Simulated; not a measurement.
Consider the following.

Host crystal: TaAs, a metal or without a clear band gap (PBE).

End structure of the 1x1 (001) surface of TaAs (cut with top plane As):

```yaml
crystal:
  lattice:
    - [3.46288, 0.00000, 0.00000]
    - [0.00000, 3.46288, 0.00000]
    - [0.00000, 0.00000, 28.00000]
  atoms:
    - { symbol: As, position: [0.00000, 0.00000, 0.34200] }
    - { symbol: Ta, position: [0.00000, 0.50000, 0.41102] }
    - { symbol: As, position: [0.50000, 0.00000, 0.44735] }
    - { symbol: Ta, position: [0.00000, 0.00000, 0.51725] }
    - { symbol: As, position: [0.50000, 0.50000, 0.55279] }
    - { symbol: Ta, position: [0.50000, 0.00000, 0.62298] }
    - { symbol: As, position: [0.00000, 0.50000, 0.66037] }
```

Set-up: 7 atoms, 8.9 Å thick at the start (thin: gaps and levels are the slab's own); mesh 8x8x1; 0.1 eV smearing; dipole correction on; 3 atoms held, the rest relaxed; held to the start's symmetry, so lower structures may exist; no spin, no spin-orbit, no U.

Question: Predict the work function of the top face from PBE.

Answer: 5.14 eV
